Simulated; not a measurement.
Data:

End structure of the (0001) surface of wurtzite AlN, Al-terminated, 2x2 Al vacancy (bottom of the slab: 3 H on 4 bottom sites):

```xyz
42
Lattice="6.2605 0.0000 0.0000 -3.1303 5.4218 0.0000 0.0000 0.0000 28.0000" Properties=species:S:1:pos:R:3 pbc="T T T"
N      1.5667     0.9027     9.2511
N      4.6938     0.9027     9.2511
N      0.0000     3.6164     9.2511
N      3.1303     3.6145     9.2472
Al     0.0000     1.8073     9.8527
Al     3.1303     1.8836     9.8234
Al    -1.6312     4.4800     9.8234
Al     1.6312     4.4800     9.8234
N      0.0000     1.8073    11.7337
N      3.1303     1.8073    11.7337
N     -1.5651     4.5181    11.7337
N      1.5651     4.5181    11.7337
Al     1.5651     0.9036    12.3282
Al     4.6954     0.9036    12.3282
Al     0.0000     3.6145    12.3282
Al     3.1303     3.6145    12.3282
N      1.5661     0.9031    14.2237
N      4.6944     0.9031    14.2237
N      0.0000     3.6156    14.2237
N      3.1303     3.6145    14.2339
Al     0.0000     1.8073    14.8405
Al     3.1303     1.8028    14.8510
Al    -1.5613     4.5203    14.8510
Al     1.5613     4.5203    14.8510
N      0.0000     1.8073    16.7095
N      3.1303     1.8084    16.7573
N     -1.5661     4.5176    16.7573
N      1.5661     4.5176    16.7573
Al     1.5262     0.9261    17.4047
Al     4.7343     0.9261    17.4047
Al     0.0000     3.5695    17.4047
Al     3.1303     3.6145    17.2827
N      1.5895     0.8896    19.2618
N      4.6711     0.8896    19.2618
N      0.0000     3.6426    19.2618
N      3.1303     3.6145    19.2826
Al     3.1303     1.7559    19.4997
Al    -1.5206     4.5438    19.4997
Al     1.5206     4.5438    19.4997
H      1.5561     0.9088     8.2228
H      4.7044     0.9088     8.2228
H      0.0000     3.6041     8.2228
```

Model: 42-atom slab, 11.7 Å thick at the start with caps and adatoms (thin: gaps and levels are the slab's own), 4x4x1 mesh, Fermi-Dirac 0.025 eV, dipole correction, 8 atoms held, the rest relaxed; held to the start's symmetry, so lower structures may exist; no spin, no spin-orbit, no U. It is one candidate, not shown to be the stable structure of the face.

Question: Give the gap of the slab on its k-mesh at the level PBE run with an electronic-structure code.

Answer: 0.95 eV

Question: What highest filled level below the top vacuum level does PBE give?

Answer: 3.57 eV
